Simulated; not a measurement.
Start of a relaxation of wurtzite ZnO, (10-10) cell, strained to SiC (held in plane at the lattice of SiC):

```yaml
crystal:
  lattice:
    - [3.09193, 0.00000, 0.00000]
    - [0.00000, 5.07423, 0.00000]
    - [0.00000, 0.00000, 5.91349]
  atoms:
    - { symbol: Zn, position: [0.00000, 0.00000, 0.00000] }
    - { symbol: O, position: [0.00000, 0.37600, 0.00000] }
    - { symbol: Zn, position: [0.50000, 0.50000, 0.16667] }
    - { symbol: O, position: [0.50000, 0.87600, 0.16667] }
    - { symbol: Zn, position: [0.50000, 0.00000, 0.50000] }
    - { symbol: O, position: [0.50000, 0.37600, 0.50000] }
    - { symbol: Zn, position: [0.00000, 0.50000, 0.66667] }
    - { symbol: O, position: [0.00000, 0.87600, 0.66667] }
```

These are PBE (plane waves to 420 eV, PAW) values and carry that method's errors. Spin–orbit coupling is left out. Its k-point mesh 10×6×5, Fermi–Dirac width 0.01 eV.

Held fixed: cell quantities a, b, angles; free forces relaxed under 0.01 eV/Å.

Q: What does it relax into, and how much energy is released?

A: The energy falls by 0.212 eV, and the end has space group Cmc2_1, which the start had and the run cannot lower.

```yaml
crystal:
  lattice:
    - [3.09193, 0.00000, 0.00000]
    - [0.00000, 5.07423, 0.00000]
    - [0.00000, 0.00000, 5.98651]
  atoms:
    - { symbol: Zn, position: [0.00000, 0.99255, 0.99329] }
    - { symbol: O, position: [0.00000, 0.38345, 0.98927] }
    - { symbol: Zn, position: [0.50000, 0.49255, 0.17338] }
    - { symbol: O, position: [0.50000, 0.88345, 0.17739] }
    - { symbol: Zn, position: [0.50000, 0.99255, 0.49329] }
    - { symbol: O, position: [0.50000, 0.38345, 0.48927] }
    - { symbol: Zn, position: [0.00000, 0.49255, 0.67338] }
    - { symbol: O, position: [0.00000, 0.88345, 0.67739] }
```
